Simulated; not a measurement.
The parent structure is Ir in the fcc (Cu type) structure (space group Fm-3m, No. 225; a = 3.8708 Å). Axes: x, y, z lie along the cube axes.

(Cell as relaxed with PBE.)

Levels (PAW): PBE (420 eV, without spin-orbit coupling); r2SCAN (500 eV, no spin-orbit coupling).

Each level relaxes its own structure.

```tsv
base	PBE	r2SCAN
volume per atom	14.50 Å³	14.20 Å³
lattice parameter a	387.1 pm	384.4 pm
band gap	zero	zero
```

Now apply this change: a free-standing slab of 2 layers (2 atoms, 1 a layer) is cut normal to [111], with 15 Å of vacuum and the in-plane cell held at bulk.

```tsv
quantity	PBE	r2SCAN
shortest interatomic distance	266.5 pm	?
excess energy per area of both faces (slab less bulk energy over the cell's area: twice a surface energy) (uncertain by up to 0.05 J/m²)	4.69 J/m²	?
band gap	zero	?
```

Predict the r2SCAN column.


- shortest interatomic distance, r2SCAN: 264.5 pm
- excess energy per area of both faces (slab less bulk energy over the cell's area: twice a surface energy) (uncertain by up to 0.05 J/m²), r2SCAN: 5.10 J/m²
- band gap, r2SCAN: zero

PBE's shortest interatomic distance lies 2.0 pm above r2SCAN's (0.8 %); PBE's excess energy per area of both faces lies 0.41 J/m² below r2SCAN's; the two agree on the band gap. Neither level is exact; r2SCAN is the comparison here, not a measurement.

Slab and bulk use different k-meshes, which limits the precision of the excess energy. Whether these cells are dynamically stable was not tested. The final runs are not spin-polarised.
